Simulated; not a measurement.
Take CrN in the CsCl type structure (space group Pm-3m, No. 221; a = 2.4774 Å; ferromagnetic) as the base.

Method: plane-wave PAW DFT at the PBEsol level (unnamed code 420 eV), spin-orbit coupling left out.

For the base:

The lattice parameter a comes out as 4.682 bohr and the space group is Pm-3m (No. 221).

It is then changed as follows: the non-magnetic state is imposed and the cell is relaxed again.

Estimate the effect on the energy relative to the base.

The energy increases by 0.01 eV/atom.

Predict the new lattice parameter a.

The lattice parameter a falls by 0.020 bohr, from 4.682 bohr to 4.661 bohr.

The magnetic state is the one reached from the starting moments; lower states were not searched for. Relaxations can't break the symmetry they start with, and stability was not tested. The base is a generated model structure; CrN need not exist in this form.
